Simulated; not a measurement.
**ZnCu2SnS4: response to strain**

Consider ZnCu2SnS4 (space group I-4, No. 82).

```yaml
crystal:
  lattice:
    - [-2.65874, 2.65874, 5.32154]
    - [2.65874, -2.65874, 5.32154]
    - [2.65874, 2.65874, -5.32154]
  atoms:
    - { symbol: Cu, position: [0.00000, 0.00000, 0.00000] }
    - { symbol: Cu, position: [0.75000, 0.25000, 0.50000] }
    - { symbol: Zn, position: [0.25000, 0.75000, 0.50000] }
    - { symbol: Sn, position: [0.50000, 0.50000, 0.00000] }
    - { symbol: S, position: [0.36981, 0.90003, 0.00920] }
    - { symbol: S, position: [0.09997, 0.10917, 0.46979] }
    - { symbol: S, position: [0.89083, 0.36062, 0.99080] }
    - { symbol: S, position: [0.63938, 0.63019, 0.53021] }
```

Strains are applied to the cell and any free atomic positions relax.

Calculations: Kohn–Sham DFT with the LDA functional, run with PAW and 420 eV plane waves, no spin-orbit coupling.

Notes on the quantities. energy relative to the base: free energy F; pressure: mean of the normal stresses, compression positive.

| variant | energy relative to the base | shortest interatomic distance | pressure |
|---|---|---|---|
| base | 0 meV/atom | 2.245 Å | 0.0 GPa |
| isotropic strain +1.50 % | +9.9 meV/atom | 2.280 Å | -3.5 GPa |
| isotropic strain +2.25 % | [?] | 2.298 Å | [?] |
| isotropic strain +3.00 % | +37 meV/atom | 2.316 Å | -6.3 GPa |

Task: Some entries are withheld; estimate them.

Result: 
- isotropic strain +2.25 %, energy relative to the base: +22 meV/atom
- isotropic strain +2.25 %, pressure: -5.0 GPa

Stability against distortions was not tested. The final runs are not spin-polarised.
